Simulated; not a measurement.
# PBE-D3(BJ) against r2SCAN+rVV10: MoTe2, two layers a cell, second turned by 180° and shifted by a/√3 one way, start P6_3/mmc

The reference is MoTe2 in the 2H-MoS2 type structure (space group P6_3/mmc, No. 194; a = 3.497 Å, c = 13.697 Å; layered, stacked along the Cartesian z axis).

(Cell as relaxed with PBE-D3(BJ).)

Levels (PAW, earlier PAW set): PBE-D3(BJ) (420 eV, no spin-orbit coupling); r2SCAN+rVV10 (500 eV, no spin-orbit coupling).

Each level relaxes its own structure.

```json
[
 {"base": "volume per atom", "PBE-D3(BJ)": "24.17 Å³", "r2SCAN+rVV10": "25.68 Å³"},
 {"base": "lattice parameter a", "PBE-D3(BJ)": "3.497 Å", "r2SCAN+rVV10": "3.542 Å"},
 {"base": "band gap", "PBE-D3(BJ)": "0.60 eV", "r2SCAN+rVV10": "0.87 eV"}
]
```

The change: the layers are restacked (two layers a cell, second turned by 180° and shifted by a/√3 one way, start P6_3/mmc; a/√3 is a third of the long diagonal of a hexagonal layer's cell, and shifts in brackets are in units of the in-plane vectors) and relaxed.

```json
[
 {"quantity": "energy relative to the base (σ→0)", "PBE-D3(BJ)": "+21 meV/atom", "r2SCAN+rVV10": "…"},
 {"quantity": "band gap", "PBE-D3(BJ)": "0.74 eV", "r2SCAN+rVV10": "…"},
 {"quantity": "lattice parameter a", "PBE-D3(BJ)": "3.510 Å", "r2SCAN+rVV10": "…"},
 {"quantity": "shift of the gap caused by the change", "PBE-D3(BJ)": "+0.14 eV", "r2SCAN+rVV10": "…"}
]
```

Task: Predict the r2SCAN+rVV10 column.

Result: 
- energy relative to the base (σ→0), r2SCAN+rVV10: +13 meV/atom
- band gap, r2SCAN+rVV10: 1.01 eV
- lattice parameter a, r2SCAN+rVV10: 3.547 Å
- shift of the gap caused by the change, r2SCAN+rVV10: +0.14 eV

PBE-D3(BJ)'s energy relative to the base lies 8 meV/atom above r2SCAN+rVV10's; PBE-D3(BJ)'s band gap lies 0.27 eV below r2SCAN+rVV10's; PBE-D3(BJ)'s lattice parameter a lies 0.0363 Å below r2SCAN+rVV10's (1.0 %); the two agree on the shift of the gap caused by the change. Neither level is exact; r2SCAN+rVV10 is the comparison here, not a measurement.

Spin-orbit coupling, missing from the scalar runs, can matter with Te. Stability against distortions was not tested. The program warned that a D3 coordination switch lies within reach, so dispersion energies are less smooth here.
